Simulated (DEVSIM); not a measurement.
Device: TiN/Al2O3/p-Ge capacitor, at 300 K.

| layer (left to right) | material | thickness (nm) | Na (cm⁻³) |
|---|---|---|---|
| 1 | Al2O3 | 6.00 | - |
| 2 | Ge | 7700 | 5.9e15 |

Metal gate on the left, work function 4.7 eV. Fixed charge at the semiconductor interface 3.5e11 cm⁻² (in units of +e); no interface traps.

This is a model device: material constants are rounded textbook-type values typed into the input, and sizes, dopings and lifetimes were drawn at random. Values at 300 K.

```csv
parameter,Al2O3,Ge
gap (eV),6.8,0.664
affinity (eV),1.35,4
permittivity,9,16
Nc (cm⁻³),-,1.04e19
Nv (cm⁻³),-,6e18
```

DEVSIM, 1D Poisson equation in equilibrium, Boltzmann statistics, complete ionisation; no quantum confinement or tunnelling. Metal contacts follow the ideal Schottky-Mott rule: no Fermi-level pinning, no interface dipoles.

The interface trap density was swept, all else fixed.

```tsv
interface trap density (cm^-2 eV^-1)	threshold voltage (band bending 2φF) (V)	minimum of the low-frequency capacitance (μF/cm²)
0	0.49	0.0597
1e10	0.49	0.0612
1e11	0.49	0.0743
3e11	0.50	0.103
1e12	0.52	0.191
2e12	0.55	0.297
```

From the first row to the last the threshold voltage (band bending 2φF) goes from 0.49 to 0.55. From the first row to the last the minimum of the low-frequency capacitance goes from 0.0597 to 0.297.
